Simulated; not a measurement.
Take MoS2 (space group R3m, No. 160; layered, stacked along the Cartesian z axis) as the base.

Space group R3m, hexagonal axes (No. 160); a = 3.175 Å, b = 3.175 Å, c = 18.586 Å, α = 90.00°, β = 90.00°, γ = 120.00°

```tsv
atom	site	symmetry	x	y	z
Mo	3a	3m	0.0000	0.0000	0.0000
S	3a	3m	0.0000	0.0000	0.2497
S	3a	3m	0.0000	0.0000	0.4170
```
(The calculation used a cell of 3 atoms; values per cell refer to that cell.)

The values are results of plane-wave PAW DFT at the r2SCAN+rVV10 level (unnamed code 500 eV), spin-orbit coupling left out, earlier PAW set, not measurements.

Carriers are added at fixed cell with a uniform background; the Fermi–Dirac width is that of 300 K.

One change was made to it. Results:

| quantity | base | after |
|---|---|---|
| gap character | indirect, T → k = (0.143, 0.476, -0.190) in the run's primitive reciprocal basis | indirect, T → Γ–S₀ (56 % along) |
| Fermi level relative to the doped band's edge (positive inside the band; to 0.05 eV) | – | +0.20 eV |
| gap between the host's bands | 1.02 eV | 1.01 eV |

Q: What was done to the base?
A) holes 3.0×10^21 cm⁻³
B) holes 5.0×10^21 cm⁻³
C) electrons 3.0×10^21 cm⁻³

A: C, electrons 3.0×10^21 cm⁻³. For comparison, the Fermi level from band edge in the other runs: holes 3.0×10^21 cm⁻³ gives +0.80 eV; holes 5.0×10^21 cm⁻³ gives +0.95 eV.

Carriers are added with a uniform compensating background; total energy and stress of such cells depend on the potential's zero and are not compared; many-body gap narrowing is missing at this level. Whether these cells are dynamically stable was not tested.
